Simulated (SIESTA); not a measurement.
Input and output of a relaxation of the atoms for I (Cm, 4 atoms in the cell) (SIESTA).

Level of theory: SIESTA with GGA PBE, numerical atomic orbitals TZP, PseudoDojo PBE standard norm-conserving potentials (rewritten from UPF to PSML).

The change in words: one atom moved by 0.15 angstrom; MD.TypeOfRun: default → Broyden; MD.Steps: default → 40; MD.MaxForceTol: default → 0.05 eV/Ang. Reference geometry:
```
CELL_PARAMETERS angstrom
      2.40218    -3.64590     0.00000
      2.40218     3.64590     0.00000
      0.00000     0.00000     9.81937
ATOMIC_POSITIONS crystal
  I  0.84600 0.84600 0.88300
  I  0.65400 0.65400 0.38300
  I  0.34600 0.34600 0.61700
  I  0.15400 0.15400 0.11700
```

Reference input (self-consistent single point, DFT, GGA PBE, numerical atomic orbitals TZP, PseudoDojo PBE standard norm-conserving potentials (rewritten from UPF to PSML)): XC.functional = GGA; XC.authors = PBE; potentials = PseudoDojo PBE standard; PAO.BasisSize = TZP; PAO.EnergyShift = 0.01 Ry; MeshCutoff = 350 Ry; kgrid.MonkhorstPack = 6 6 3; OccupationFunction = FD; ElectronicTemperature = 20 meV; MaxSCFIterations = 150; SCF.Mixer.Method = Broyden; SCF.Mixer.Weight = 0.1. This run's input differs from it in these lines:

```diff
@@ -17,3 +17,3 @@
 %block AtomicCoordinatesAndAtomicSpecies
-     4.064497020    0.000000000    8.670503710  1
+     4.064497020    0.000000000    8.820504406  1
      3.142057980   -0.000000000    3.760818710  1
@@ -42,2 +42,5 @@
 Diag.ParallelOverK           true
+MD.TypeOfRun                 Broyden
+MD.Steps                     40
+MD.MaxForceTol               0.05 eV/Ang
 WriteForces                  true
```

Output (repeated stretches shortened):

```
        iscf     Eharris(eV)        E_KS(eV)     FreeEng(eV)     dDmax    Ef(eV) dHmax(eV)
   scf:    1    -1402.000853    -1402.211437    -1402.211437  0.657732 -3.539938  1.696587
   scf:    2    -1402.398335    -1402.308166    -1402.308166  0.020903 -3.676839  1.306175
   scf:    3    -1402.596657    -1402.479143    -1402.479143  0.067843 -4.156714  0.661656
   scf:    4    -1402.533595    -1402.511698    -1402.511698  0.035913 -4.326722  0.168283
   scf:    5    -1402.517233    -1402.514714    -1402.514714  0.007226 -4.072610  0.076271
   [... 13 lines left out ...]
   scf:   19    -1402.517999    -1402.517999    -1402.517999  0.000015 -4.088391  0.000096
   scf:   20    -1402.517999    -1402.517999    -1402.517999  0.000013 -4.088392  0.000087
   scf:   21    -1402.517999    -1402.517999    -1402.517999  0.000011 -4.088393  0.000080
   scf:   22    -1402.517999    -1402.517999    -1402.517999  0.000010 -4.088394  0.000073
SCF Convergence by DM+H criterion
max |DM_out - DM_in|         :     0.0000099725
max |H_out - H_in|      (eV) :     0.0000733620
SCF cycle converged after 22 iterations

Using DM_out to compute the final energy and forces

siesta: E_KS(eV) =            -1402.5180

siesta: E_KS - E_eggbox =     -1402.5180

siesta: Atomic forces (eV/Ang):
     1   -1.189324   -0.000000   -2.166275
     2    0.387110   -0.000000   -0.782339
     3   -0.378990    0.000000    0.847421
     4    1.181118    0.000000    2.101237
   Tot   -0.000086   -0.000000    0.000044
   Max    2.166275
   Res    1.062275    sqrt( Sum f_i^2 / 3N )
   Max    2.166275    constrained

Stress tensor Voigt[x,y,z,yz,xz,xy] (kbar):        0.47       10.32      -20.11        0.00      -17.63       -0.00
(Free)E + p*V (eV/cell)    -1402.1844
   [... lines left out ...]
outcell: Cell volume (Ang**3)        :    171.9988
        iscf     Eharris(eV)        E_KS(eV)     FreeEng(eV)     dDmax    Ef(eV) dHmax(eV)
siesta: FreeEng =     -1402.870390
siesta: Cell volume =        171.998801 Ang**3
siesta:         -23.46388078        -23.78190897  kBar
   [... lines left out ...]
   4  6.999   1.878  -0.069   0.155   1.950   1.195   1.524  -0.150  -0.139
             -0.142   0.162   0.289   0.228   0.013   0.018   0.026   0.048

              0.015

mulliken: Qtot =       28.000

Mulliken Atomic Populations:
Atom #   charge [q] valence [e]  Species
     1    -0.000449    7.000449  I
     2     0.000422    6.999578  I
     3    -0.000986    7.000986  I
     4     0.001013    6.998987  I
 Total     0.000000
```

The run converged. 

Summary of the result:
- Free energy E − TS: -1402.8704 eV
- Top of the valence band (on the code's own zero): -4.85 eV
- Gap on the k-point mesh: 0.78 eV
- Pressure: -2.35 GPa
- Largest force (vector length): 0.023 eV/Å
- Relaxation steps: 8

The starting cell has typed, rounded lattice constants, without a prior relaxation at this level. Its lattice was rescaled by up to half a per cent. For this run, on top of that: one atom moved by 0.15 angstrom. Spin-orbit coupling is off. Values carry the incompleteness of an atom-centred basis.

Cost on one core of a shared machine: roughly 3 min.
